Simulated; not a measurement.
**Rock-salt BeTe (model structure)**

Computed with PBE (PAW).

Settings: plane-wave cutoff 500 eV, 14×14×14 k mesh, Fermi–Dirac smearing 0.05 eV, scalar-relativistic PAW data made under PBE.

Cell (relaxed at this level):

BeTe is modelled in the cubic space group Fm-3m (No. 225), the rock salt structure, Pearson symbol cF8. Conventional cell: a = 5.3612 Å, b = 5.3612 Å, c = 5.3612 Å, α = 90.00°, β = 90.00°, γ = 90.00°. Be on 4a is coordinated by 6 Te at 2.681 Å (octahedral). Te on 4b is surrounded by 6 Be at 2.681 Å (octahedral). (Neighbours: up to the widest gap in distance over summed covalent radii, below 1.35, at either atom; cation-cation and far metal-metal contacts left out.)
(The calculation used a cell of 2 atoms; values per cell refer to that cell.)

```yaml
band_gap: zero (no gap)
```

Note: the relaxation could raise the start's symmetry but not lower it, so the cell can be a saddle point.

Spin–orbit coupling is not included.

The computed numbers hold no vibrational or temperature effects.

Cost on a shared machine: around 19 core-seconds (rough).

A model structure was made by putting elements into a prototype or built by hand; it is no filed structure, need not be a known phase, and can be a saddle point held by its symmetry.
